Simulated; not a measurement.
# SrO2 (I4/mmm, No. 139; cell taken from a computed entry)

The numbers are results of r²SCAN+rVV10 (PAW), not measurements.

Numerical settings: plane-wave cutoff 560 eV, 14×14×14 k mesh, Fermi–Dirac smearing 0.01 eV, scalar-relativistic PAW data made under PBE.

Cell (relaxed at this level):

```
CELL_PARAMETERS angstrom
     -1.76209     1.76209     3.31171
      1.76209    -1.76209     3.31171
      1.76209     1.76209    -3.31171
ATOMIC_POSITIONS crystal
  Sr 0.00000 0.00000 0.00000
  O  0.38785 0.38785 0.00000
  O  0.61215 0.61215 0.00000
```

```json
{
  "band_gap": "3.41 eV (on the SCF k mesh)",
  "direct gap at Γ": "5.72 eV"
}
```

Note: the relaxation could not lower the start's symmetry, so the cell can be a saddle point above a distorted one.

Spin–orbit coupling is not included.

The computed numbers hold no vibrational or temperature effects.
